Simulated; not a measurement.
Step 3 of the relaxation of In vacancy + 1 H in bixbyite In2O3, charge −2: positions (Å) and forces (eV/Å). Method: PBE, PAW (plane waves to 420 eV). 2×2×2 Γ-centred k-points, no spin polarisation. The relaxation began from host sites, with small random moves. Other starts of this defect can end lower.

```
80
Lattice="10.2897 0.0000 0.0000 0.0000 10.2897 0.0000 0.0000 0.0000 10.2897" Properties=species:S:1:pos:R:3:forces:R:3 pbc="T T T"
In     0.0001     2.5768     9.9287    0.0274   -0.0262    0.0391
In    -0.0038     7.7124     0.3541   -0.0041   -0.0035    0.0594
In    -0.0049     7.7223     5.4956    0.0008    0.0102    0.0346
In     0.3210    -0.0187     7.7279    0.0074   -0.0643    0.0810
In     0.3516     5.0836     2.6235   -0.0081   -0.0387    0.0901
In     2.5500     0.3458     5.0723    0.0524   -0.0298    0.0839
In     2.5288     2.5581     2.6132   -0.1290    0.0359    0.0741
In     2.6005     2.6013     7.7272   -0.0348   -0.0091    0.0686
In     2.5753     4.7846     0.0211    0.0434    0.0410    0.0783
In     2.5643     5.4913     5.1174    0.0912    0.0293    0.0379
In     2.5582     7.7205     2.5701    0.0429    0.0162    0.0073
In     2.5731     7.7143     7.7077   -0.0074    0.0672    0.0702
In     2.5592     9.9465     0.0138   -0.0146    0.0005   -0.0319
In     4.8026     0.0058     2.5644    0.0106   -0.0369    0.0487
In     4.8010     5.1534     7.7163    0.0159    0.0101    0.0159
In     5.1608     2.5722     0.3661   -0.0251    0.0287    0.0169
In     5.1441     2.5824     5.4914   -0.0418    0.0040    0.0037
In     5.1613     7.6998     4.7849   -0.0061   -0.0214   -0.0398
In     5.1510     7.7172     9.9476   -0.0069    0.0041   -0.0086
In     5.4815     0.0150     7.7165   -0.0127   -0.0040    0.0107
In     5.5042     5.1229     2.5918    0.0160   -0.0290    0.0386
In     7.7207     0.3573     0.0242   -0.0156   -0.0290   -0.0407
In     7.7889     2.5854     2.6192   -0.0150    0.0251    0.0444
In     7.7368     2.5995     7.6992   -0.0541   -0.0901    0.0192
In     7.8056     4.7441     5.1420    0.0883   -0.1237   -0.1590
In     7.7320     5.4873     0.0354    0.0302    0.0457   -0.0370
In     7.7372     7.6936     2.5907   -0.0013   -0.0295   -0.0039
In     7.7164     7.7199     7.7120   -0.0286   -0.0253    0.0412
In     7.6980     9.9638     5.1181   -0.0214   -0.1084   -0.0102
In     9.9332     0.0413     2.6267    0.1322    0.0997    0.0523
In     9.9215     5.1145     7.6875    0.0599    0.0682    0.0364
O      1.1295     1.6020     6.3590    0.9960   -0.8720    0.9355
O      1.1461     3.5373     1.1700   -0.0208   -0.0484    0.0885
O      1.1451     6.7918     3.9451   -0.0278   -0.0853    0.0266
O      1.1359     8.6945     9.0753   -0.0146   -0.0284    0.0162
O      1.3279     0.9962     3.4794    0.0277   -0.0486   -0.0952
O      1.2231     4.0081     8.6948    0.0015    0.0336   -0.0919
O      1.2118     6.2952     6.7457   -0.0302   -0.0541   -0.0381
O      1.1906     9.1454     1.5682    0.0338   -0.0722   -0.0616
O      1.5977     1.1974     9.1028   -0.0012    0.0205    0.0493
O      1.7193     4.0258     3.9211   -0.0026   -0.0069   -0.1938
O      1.5881     6.3411     1.1421    0.0564   -0.0077   -0.0017
O      1.5824     9.1191     6.3029    0.0179    0.0021   -0.0843
O      3.5605     1.2110     1.1168   -0.0394   -0.0237    0.0054
O      3.5554     3.9472     6.3003   -0.0426   -0.0250   -0.0336
O      3.5573     6.3520     9.1592   -0.0165    0.0197   -0.0172
O      3.5748     9.0620     4.0162   -0.0276   -0.0173   -0.0482
O      3.8832     1.1348     6.7354    0.0392   -0.0350   -0.0705
O      3.9427     3.9947     1.5893    0.0258    0.0241   -0.0329
O      3.9547     6.3006     3.5391    0.0151    0.0077   -0.0259
O      3.9308     9.1529     8.7023    0.0441    0.0075   -0.0251
O      4.0497     1.5795     3.9336   -0.0011   -0.0211    0.0246
O      4.0297     3.5582     9.0882   -0.0200    0.0253    0.0028
O      4.0101     6.7390     6.3511   -0.0395   -0.0107    0.0102
O      4.0060     8.6979     1.2040   -0.0096    0.0124   -0.0071
O      6.2876     1.6020     9.0668    0.0163   -0.0012    0.0317
O      6.2569     3.5443     3.9413    0.0310   -0.0073    0.0377
O      6.2799     6.7376     1.2139    0.0364   -0.0551    0.0296
O      6.2716     8.7081     6.3533    0.0061    0.0077    0.0121
O      6.3515     1.1352     1.5774    0.0252    0.0077   -0.0010
O      6.3318     4.0270     6.7328    0.0558   -0.0597    0.0036
O      6.3575     6.2848     8.7091    0.0081    0.0081   -0.0002
O      6.3326     9.1162     3.5355    0.0566    0.0250   -0.0189
O      6.6931     1.2068     6.2947    0.0647    0.0463    0.0051
O      6.7257     3.9268     1.1353    0.0287    0.0380    0.0225
O      6.7413     6.3338     4.0346   -0.0304    0.0521   -0.0347
O      6.7297     9.0879     9.1559    0.0082    0.0101   -0.0015
O      8.5798     1.1090     3.9156   -0.0395   -0.0110   -0.1351
O      8.7067     3.9368     9.2143   -0.0171   -0.0292   -0.0142
O      8.6927     6.3958     6.2708    0.0279   -0.1180   -0.0104
O      8.6999     9.0820     1.1451   -0.0698    0.0362   -0.0295
O      9.0817     1.1242     8.7057   -0.0141    0.0204   -0.0981
O      8.9425     4.1761     3.4307   -0.0493    0.0531   -0.0150
O      9.1060     6.3014     1.5733   -0.0008    0.0494   -0.0699
O      9.0631     9.1646     6.7362    0.0244    0.0735   -0.0249
O      9.1644     1.5965     1.1723    0.0060   -0.0221    0.1309
O      9.1450     3.5635     6.4287   -0.0597    0.0912   -0.0304
O      9.1583     6.7322     9.0650   -0.0193    0.0124    0.0027
O      9.1554     8.6559     3.9413   -0.0420    0.0718    0.0628
H      0.5522     2.1008     5.7995   -1.2110    1.0885   -0.9105
```

The cell's energy here lies 0.11 eV above the relaxed end, reached after 8 steps.
